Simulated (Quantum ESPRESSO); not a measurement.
## Worked example: self-consistent single point of CaCdPt (Pnma, 12 atoms in the cell) in Quantum ESPRESSO

Method of the run: PBEsol, GBRV 1.5 ultrasoft (PBESOL) pseudopotentials (plane waves; Quantum ESPRESSO).

The input file:

```fortran
&CONTROL
   calculation = 'scf'
   prefix = 'pwscf'
   outdir = './tmp/'
   pseudo_dir = './'
   verbosity = 'high'
   tprnfor = .true.
   tstress = .true.
/
&SYSTEM
   ibrav = 0
   nat = 12
   ntyp = 3
   ecutwfc = 40
   ecutrho = 320
   occupations = 'smearing'
   smearing = 'cold'
   degauss = 0.0073499
/
&ELECTRONS
   conv_thr = 1.0e-11
/
ATOMIC_SPECIES
Ca    40.0780  ca_pbesol_v1.uspp.F.UPF
Cd   112.4140  cd_pbesol_v1.uspp.F.UPF
Pt   195.0840  pt_pbesol_v1.4.uspp.F.UPF
CELL_PARAMETERS {angstrom}
   7.1585910000     0.0000000000     0.0000000000
   0.0000000000     4.2514880000     0.0000000000
   0.0000000000     0.0000000000     8.4334230000
ATOMIC_POSITIONS {bohr}
Ca    0.4717135640    2.0085369855    5.1484025465
Ca   13.0560628642    6.0256109566   10.7884572166
Ca    6.2921746500    6.0256109566   13.1168324280
Ca    7.2356017782    2.0085369855    2.8200273351
Cd    1.9319017517    2.0085369855   14.9350687584
Cd   11.5958746765    6.0256109566    1.0017910047
Cd    4.8319864624    6.0256109566    6.9666388769
Cd    8.6957899658    2.0085369855    8.9702208863
Pt    3.4988240954    2.0085369855   10.0161569925
Pt   10.0289523328    6.0256109566    5.9207027706
Pt    3.2650641187    6.0256109566    2.0477271110
Pt   10.2627123095    2.0085369855   13.8891326522
K_POINTS {automatic}
4 7 3  0 0 0
```

Output (repeated stretches shortened):

```
     Message from routine setup:
     using ibrav=0 with symmetry is DISCOURAGED, use correct ibrav instead
     G-vector sticks info
     --------------------
     sticks:   dense  smooth     PW     G-vecs:    dense   smooth      PW
     Sum        2761    1387    393               167403    59123    9019

     bravais-lattice index     =            0
     lattice parameter (alat)  =      13.5278  a.u.
     unit-cell volume          =    1732.0842 (a.u.)^3
     number of atoms/cell      =           12
     number of atomic types    =            3
     number of electrons       =       152.00
     number of Kohn-Sham states=           91
     kinetic-energy cutoff     =      40.0000  Ry
     charge density cutoff     =     320.0000  Ry
     scf convergence threshold =      1.0E-11
     mixing beta               =       0.7000
     number of iterations used =            8  plain     mixing
     Exchange-correlation= SLA  PW   PSX  PSC
                           (   1   4  10   8   0   0   0)

     crystal axes: (cart. coord. in units of alat)
               a(1) = (   1.000000   0.000000   0.000000 )
               a(2) = (   0.000000   0.593900   0.000000 )
               a(3) = (   0.000000   0.000000   1.178084 )

     reciprocal axes: (cart. coord. in units 2 pi/alat)
               b(1) = (  1.000000  0.000000  0.000000 )
               b(2) = (  0.000000  1.683785  0.000000 )
               b(3) = (  0.000000  0.000000  0.848836 )

     ./ca_pbesol_v1.uspp.F.UPF
     Pseudo is Ultrasoft + core correction, Zval = 10.0
     Using radial grid of  845 points,  6 beta functions with:
     Q(r) pseudized with  8 coefficients,  rinner =    1.500   1.500   1.500
                                                       1.500   1.500

     ./cd_pbesol_v1.uspp.F.UPF
     Pseudo is Ultrasoft + core correction, Zval = 12.0
     Using radial grid of  889 points,  6 beta functions with:
   [... lines left out ...]
         6        Cd     tau(   6) = (  0.8571900  0.7500000  0.0628600  )
         7        Cd     tau(   7) = (  0.3571900  0.7500000  0.4371400  )
         8        Cd     tau(   8) = (  0.6428100  0.2500000  0.5628600  )
         9        Pt     tau(   9) = (  0.2586400  0.2500000  0.6284900  )
        10        Pt     tau(  10) = (  0.7413600  0.7500000  0.3715100  )
        11        Pt     tau(  11) = (  0.2413600  0.7500000  0.1284900  )
        12        Pt     tau(  12) = (  0.7586400  0.2500000  0.8715100  )

     number of k points=    24  Marzari-Vanderbilt smearing, width (Ry)=  0.0073
                       cart. coord. in units 2pi/alat
        k(    1) = (   0.0000000   0.0000000   0.0000000), wk =   0.0238095
        k(    2) = (   0.0000000   0.0000000   0.2829453), wk =   0.0476190
        k(    3) = (   0.0000000   0.2405407   0.0000000), wk =   0.0476190
   [... 21 lines left out ...]

     Dense  grid:   167403 G-vectors     FFT dimensions: (  80,  48,  96)

     Smooth grid:    59123 G-vectors     FFT dimensions: (  60,  36,  72)

     Initial potential from superposition of free atoms

     starting charge     147.9791, renormalised to     152.0000

     negative rho (up, down):  8.326E-01 0.000E+00
     Self-consistent Calculation

     iteration #  1     ecut=    40.00 Ry     beta= 0.70
     Davidson diagonalization with overlap

---- Real-time Memory Report at c_bands before calling an iterative solver
           583 MiB given to the printing process from OS
           381 MiB allocation reported by mallinfo(arena+hblkhd)
------------------
     ethr =  1.00E-02,  avg # of iterations =  2.0

     negative rho (up, down):  7.344E-01 0.000E+00

     total energy              =   -1592.88170456 Ry
     estimated scf accuracy    <      11.19316518 Ry

     iteration #  2     ecut=    40.00 Ry     beta= 0.70
     Davidson diagonalization with overlap

---- Real-time Memory Report at c_bands before calling an iterative solver
           879 MiB given to the printing process from OS
           420 MiB allocation reported by mallinfo(arena+hblkhd)
------------------
     ethr =  7.36E-03,  avg # of iterations =  3.0

     negative rho (up, down):  7.665E-01 0.000E+00

     total energy              =   -1598.24337227 Ry
   [... lines left out ...]
     estimated scf accuracy    <       1.87882114 Ry

   [... 10 blocks of this kind left out ...]

     iteration # 14     ecut=    40.00 Ry     beta= 0.70
     Davidson diagonalization with overlap

---- Real-time Memory Report at c_bands before calling an iterative solver
           921 MiB given to the printing process from OS
           460 MiB allocation reported by mallinfo(arena+hblkhd)
------------------
     ethr =  7.93E-13,  avg # of iterations =  5.6

     negative rho (up, down):  7.698E-01 0.000E+00

     total energy              =   -1600.13690597 Ry
     estimated scf accuracy    <          9.4E-11 Ry

     iteration # 15     ecut=    40.00 Ry     beta= 0.70
     Davidson diagonalization with overlap

---- Real-time Memory Report at c_bands before calling an iterative solver
           922 MiB given to the printing process from OS
           460 MiB allocation reported by mallinfo(arena+hblkhd)
------------------
     ethr =  1.00E-13,  avg # of iterations =  2.8

     negative rho (up, down):  7.698E-01 0.000E+00
     End of self-consistent calculation

          k = 0.0000 0.0000 0.0000 (  7383 PWs)   bands (ev):

   -39.8471 -39.8468 -39.8466 -39.8465 -39.8039 -39.8039 -39.8038 -39.8037
   -39.7990 -39.7987 -39.7981 -39.7981 -28.1551 -28.1460 -28.1440 -28.1361
    -9.3653  -9.3568  -9.3457  -9.3219  -9.2795  -9.2712  -9.2647  -9.2631
    -9.2346  -9.2254  -9.2161  -9.2129   3.4113   3.4567   3.4953   3.5054
     3.5844   3.6059   3.6327   3.6358   3.6829   3.6963   3.8102   3.8122
     3.8699   3.8886   3.9130   3.9375   3.9551   4.0030   4.1794   4.1908
     4.6563   6.2879   7.2372   7.6269   8.1915   8.8456   8.9050   9.0303
     9.1237   9.1357   9.5094   9.5162   9.5344   9.5368   9.5438   9.7476
     9.7599   9.7720   9.8036   9.8765   9.9850  10.0718  10.1769  10.3081
    10.3226  10.7141  11.1825  12.3696  12.8397  13.9829  14.1249  14.1306
    14.2271  14.3883  14.9846  15.2492  15.2793  15.6016  16.1250  16.2108
    16.2849  16.4376  16.5804

     occupation numbers
     1.0000   1.0000   1.0000   1.0000   1.0000   1.0000   1.0000   1.0000
     1.0000   1.0000   1.0000   1.0000   1.0000   1.0000   1.0000   1.0000
     1.0000   1.0000   1.0000   1.0000   1.0000   1.0000   1.0000   1.0000
     1.0000   1.0000   1.0000   1.0000   1.0000   1.0000   1.0000   1.0000
     1.0000   1.0000   1.0000   1.0000   1.0000   1.0000   1.0000   1.0000
     1.0000   1.0000   1.0000   1.0000   1.0000   1.0000   1.0000   1.0000
     1.0000   1.0000   1.0000   1.0000   1.0000   1.0000   1.0000   1.0000
     1.0000   1.0000   1.0000   1.0000   1.0000   1.0000   1.0000   1.0000
     1.0000   1.0000   1.0000   1.0000   1.0000   1.0000   1.0000   1.0000
     1.0000   1.0000   1.0000   0.4050   0.0000   0.0000   0.0000   0.0000
     0.0000   0.0000   0.0000   0.0000   0.0000   0.0000   0.0000   0.0000
     0.0000   0.0000   0.0000

          k = 0.0000 0.0000 0.2829 (  7404 PWs)   bands (ev):

   -39.8470 -39.8468 -39.8467 -39.8466 -39.8039 -39.8039 -39.8037 -39.8037
   -39.7989 -39.7987 -39.7981 -39.7981 -28.1537 -28.1500 -28.1403 -28.1372
    -9.3623  -9.3581  -9.3408  -9.3294  -9.2745  -9.2699  -9.2668  -9.2667
   [... lines left out ...]
     the Fermi energy is    12.3703 ev
!    total energy              =   -1600.13690597 Ry
   [... lines left out ...]

     Forces acting on atoms (cartesian axes, Ry/au):

     atom    1 type  1   force =    -0.00029664    0.00000000   -0.00023055
     atom    2 type  1   force =     0.00029664    0.00000000    0.00023055
     atom    3 type  1   force =     0.00029664    0.00000000   -0.00023055
     atom    4 type  1   force =    -0.00029664   -0.00000000    0.00023055
     atom    5 type  2   force =    -0.00069848    0.00000000    0.00077653
     atom    6 type  2   force =     0.00069848    0.00000000   -0.00077653
     atom    7 type  2   force =     0.00069848    0.00000000    0.00077653
     atom    8 type  2   force =    -0.00069848    0.00000000   -0.00077653
     atom    9 type  3   force =    -0.00044142    0.00000000   -0.00023593
     atom   10 type  3   force =     0.00044142    0.00000000    0.00023593
     atom   11 type  3   force =     0.00044142   -0.00000000   -0.00023593
     atom   12 type  3   force =    -0.00044142    0.00000000    0.00023593

     Total force =     0.002435     Total SCF correction =     0.000006

     negative rho (up, down):  7.698E-01 0.000E+00
          total   stress  (Ry/bohr**3)                   (kbar)     P=        1.33
   0.00000499   0.00000000   0.00000000            0.73        0.00        0.00
   0.00000000   0.00001707   0.00000000            0.00        2.51        0.00
   0.00000000   0.00000000   0.00000503            0.00        0.00        0.74

   JOB DONE.
```

The run converged in 15 iterations.

The starting cell comes from a database of computed structures (which also holds hypothetical and non-ambient phases and stackings), without a prior relaxation at this level. Its lattice was rescaled by a random factor within 2.5 % of one. Spin polarisation is off.

Cost on one core of a shared machine: roughly 10 min.
